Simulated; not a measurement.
# MgS, alloy series

The parent structure is MgS in the rock salt structure (space group Fm-3m, No. 225; a = 5.2297 Å).

The other end (x = 1) is MgSe in the rock salt structure (space group Fm-3m, No. 225): 20.89 Å³/atom, gap 1.77 eV.

Se replaces a fraction x of S; each row is one arrangement (x, atoms in the cell, starting space group or random), fully relaxed.

Level of theory: PBE (PAW, no SOC).

Candidates:
(a) x(Se) = 0.667, 6 atoms, Immm
(b) x(Se) = 0.75, 8 atoms, Cmmm
(c) x(Se) = 0.667, 6 atoms, I4/mmm
(d) x(Se) = 0.75, 8 atoms, P4/mmm

Before the change:

| Item | Result |
|---|---|
| Shortest interatomic distance | 2.615 Å |

### Question
Order them by shortest interatomic distance, highest first.

### Answer
(b) x(Se) = 0.75, 8 atoms, Cmmm (2.682 Å), (a) x(Se) = 0.667, 6 atoms, Immm (2.635 Å), (d) x(Se) = 0.75, 8 atoms, P4/mmm (2.619 Å), (c) x(Se) = 0.667, 6 atoms, I4/mmm (2.604 Å)

These are small ordered cells, not random alloys; other orderings at the same x differ. Whether these cells are dynamically stable was not tested.
